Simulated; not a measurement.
Starting structure for S on the 1x1 (0001) surface of hexagonal WC (cut with top plane W), one in a 2x1 cell, started at the site 'bridge W-W (span 2.9 Å)'.

Host crystal: hexagonal WC, a metal or without a clear band gap (PBE).

```xyz
15
Lattice="5.8441 0.0000 0.0000 -1.4610 2.5306 0.0000 0.0000 0.0000 28.0000" Properties=species:S:1:pos:R:3 pbc="T T T"
W      0.0000     0.0000     9.7753
W      2.9221     0.0000     9.7753
C      1.4610     0.8435    11.1335
C      4.3831     0.8435    11.1335
W      0.0000     0.0000    12.5749
W      2.9221     0.0000    12.5749
C      1.4610     0.8435    14.0000
C      4.3831     0.8435    14.0000
W      0.0000     0.0000    15.4251
W      2.9221     0.0000    15.4251
C      1.4610     0.8435    16.8665
C      4.3831     0.8435    16.8665
W      0.0000     0.0000    18.2247
W      2.9221     0.0000    18.2247
S      2.1915     1.2653    20.5447
```

These are PBE (plane waves to 420 eV, PAW) values and carry that method's errors.

Set-up: 15 atoms, 8.4 Å thick at the start under the adsorbate (thin: gaps and levels are the slab's own); mesh 6x12x1; 0.1 eV smearing; dipole correction on; 6 atoms held, the rest relaxed; held to the start's symmetry, so lower structures may exist; no spin, no spin-orbit, no U, no dispersion correction. Held atoms (counted from 1): 1, 2, 3, 4, 5, 6.

Q: Which atoms move most when this structure relaxes, how far, and what energy is gained?

A: the energy falls by 2.17 eV. At the end it is bonded to 3 W. In PBE it is, or lies within 0.03 eV of, the lowest of the starts that converged. Moves over a fifth of the largest (Å, atoms counted from 1):

```
atom     Δx     Δy     Δz
----  -----  -----  -----
S15   -0.74  -0.42  -0.61
```

Path of the relaxation:

```json
[
 {"step": "1", "E − E_final (eV)": "2.168", "largest force component (eV/Å)": "3.024"},
 {"step": "2", "E − E_final (eV)": "1.241", "largest force component (eV/Å)": "2.814"},
 {"step": "4", "E − E_final (eV)": "0.598", "largest force component (eV/Å)": "1.020"},
 {"step": "5", "E − E_final (eV)": "0.313", "largest force component (eV/Å)": "1.039"},
 {"step": "7", "E − E_final (eV)": "0.016", "largest force component (eV/Å)": "0.355"},
 {"step": "8", "E − E_final (eV)": "0.001", "largest force component (eV/Å)": "0.150"},
 {"step": "12", "E − E_final (eV)": "0.000", "largest force component (eV/Å)": "0.040"},
 {"step": "13", "E − E_final (eV)": "0.000", "largest force component (eV/Å)": "0.009"}
]
```
